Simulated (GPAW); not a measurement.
**Converging the k-point mesh: BN (R3m, 2 atoms in the cell)**

```
CELL_PARAMETERS angstrom
      0.00000     1.79846     1.79846
      1.79846     0.00000     1.79846
      1.79846     1.79846     0.00000
ATOMIC_POSITIONS crystal
  B  0.00803 0.00803 0.00803
  N  0.25000 0.25000 0.25000
```

Computed with PBE, GPAW PAW datasets PBE (gpaw-data 1.0.1) (plane waves; GPAW).

Base settings: mode = pw; ecut = 900 eV; xc = PBE; kpts = 8 8 8; mesh shift (steps) = 0 0 0; occupations.name = fermi-dirac; occupations.width = 0.02 eV; nbands = -6; convergence.forces = 0.001 eV/Å; convergence.bands = -4.

The second cell is the first with its lattice scaled by 0.98.

Only quantities that move along the ladder and can be compared are tabulated.

The count of work is k-points × plane waves × bands × iterations; it is no time. Core times come from one kind of shared machine, to one figure; runs under 30 s give none.

The starting cell has typed, rounded lattice constants, without a prior relaxation at this level. Its lattice was rescaled by up to half a per cent. One atom was moved a little off its site on purpose. In the base run, forces exceed 1 eV/Å. A gap is left out here, as mesh or smearing make it unsure.

| kpts | free energy less the last step's (meV/atom) | energy of the compressed cell less the first (meV/atom) | largest difference of a force vector from the last step's (eV/Å) | count of work / last | core time / last (rough) |
|---|---|---|---|---|---|
| 3 3 3 | 188.80 | 57.39 | 0.047 | 0.0022 | – |
| 4 4 4 | 37.68 | 50.88 | 0.016 | 0.0055 | – |
| 5 5 5 | 8.44 | 49.73 | 0.005 | 0.0069 | – |
| 6 6 6 | 2.04 | 49.37 | 0.002 | 0.012 | – |
| 7 7 7 | 0.50 | 49.36 | 0.001 | 0.016 | – |
| 8 8 8 | 0.14 | 49.35 | 0.000 | 0.024 | – |
| 9 9 9 | 0.06 | 49.31 | 0.000 | 0.031 | – |
| 10 10 10 | 0.00 | 49.36 | 0.000 | 0.042 | – |
| 11 11 11 | 0.01 | 49.33 | 0.000 | 0.053 | 0.06 |
| 12 12 12 | 0.00 | 49.34 | 0.000 | 0.069 | 0.07 |
| 13 13 13 | 0.00 | 49.33 | 0.000 | 0.084 | 0.07 |
| 15 15 15 | 0.00 | 49.33 | 0.000 | 0.13 | 0.2 |
| 16 16 16 | 0.00 | 49.34 | 0.000 | 0.15 | 0.1 |
| 18 18 18 | 0.00 | 49.33 | 0.000 | 0.21 | 0.2 |
| 20 20 20 | 0.00 | 49.34 | 0.000 | 0.29 | 0.2 |
| 22 22 22 | 0.00 | 49.34 | 0.000 | 0.37 | 0.4 |
| 25 25 25 | 0.00 | 49.34 | 0.000 | 0.54 | 0.5 |
| 31 31 31 | 0.00 | 49.34 | 0.000 | 1.0 | 1 |

Coarsest kpts that holds the energy of the compressed cell less the first within 2 meV/atom of the last step, with all finer ones: 4 4 4, at 0.0055 of the last step's count of work; the step before is off by 8.1 meV/atom.

Coarsest kpts that holds the forces within 0.02 eV/Å of the last step, with all finer ones: 4 4 4, at 0.0055 of the last step's count of work; the step before is off by 0.047 eV/Å.

Coarsest kpts that holds the free energy within 1 meV/atom of the last step, with all finer ones: 7 7 7, at 0.016 of the last step's count of work; the step before is off by 2.0 meV/atom.

The energy difference between the two cells stays within 1 meV/atom of the last step's from 5 5 5 on, the total only from 7 7 7 on: much of the error is common to both cells and cancels.
